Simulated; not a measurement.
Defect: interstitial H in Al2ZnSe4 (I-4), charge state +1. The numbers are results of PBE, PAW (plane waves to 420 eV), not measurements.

56-site cell at the relaxed PBE lattice, the Γ point alone, smearing 0.01 eV, spin-restricted, no finite-size correction. Static, classical nuclei. The charge state is imposed; whether it is stable for some Fermi level was not computed. Sites that were not tried may lie lower.

Barriers: single points on a 2×2×2 k-point mesh shifted by half a step at the bands' geometries.

The step: H moves alone to another site. Atoms about the jump, Cartesian Å from the middle of the jump, before and after:

| atom | x0 | y0 | z0 | x1 | y1 | z1 |
|---|---|---|---|---|---|---|
| H1 | 0.62 | -0.79 | 0.00 | -0.62 | 0.79 | 0.00 |
| Se2 | 1.53 | -1.58 | 0.87 | 1.34 | -1.40 | 0.67 |
| Se3 | -1.34 | 1.40 | 0.67 | -1.53 | 1.58 | 0.87 |
| Se4 | 1.42 | 1.32 | -1.92 | 1.39 | 1.36 | -1.92 |
| Se5 | -1.39 | -1.36 | -1.92 | -1.42 | -1.32 | -1.92 |
| Al6 | -0.15 | -2.92 | 2.22 | 0.02 | -2.84 | 2.11 |
| Al7 | -0.02 | 2.84 | 2.11 | 0.15 | 2.92 | 2.22 |
| Zn8 | 2.97 | 0.21 | 2.27 | 2.85 | -0.03 | 2.10 |
| Zn9 | -2.85 | 0.03 | 2.10 | -2.97 | -0.21 | 2.27 |
| Se10 | 1.38 | 1.51 | 3.58 | 1.45 | 1.44 | 3.57 |
| Se11 | -1.45 | -1.44 | 3.57 | -1.38 | -1.51 | 3.58 |

Give the saddle-point geometry and the barrier.


```csv
atom,x,y,z
H1,0.00,0.01,0.47
Se2,1.25,-1.27,0.75
Se3,-1.25,1.30,0.76
Se4,1.42,1.37,-1.96
Se5,-1.42,-1.35,-1.96
Al6,-0.09,-2.82,2.17
Al7,0.09,2.84,2.17
Zn8,2.88,0.10,2.18
Zn9,-2.87,-0.08,2.18
Se10,1.45,1.51,3.63
Se11,-1.44,-1.49,3.64
```
It lies 0.36 eV above the start and 0.36 eV above the end. The saddle point's order was not checked, and it lies on a symmetry element of the cell, where a band can be held.
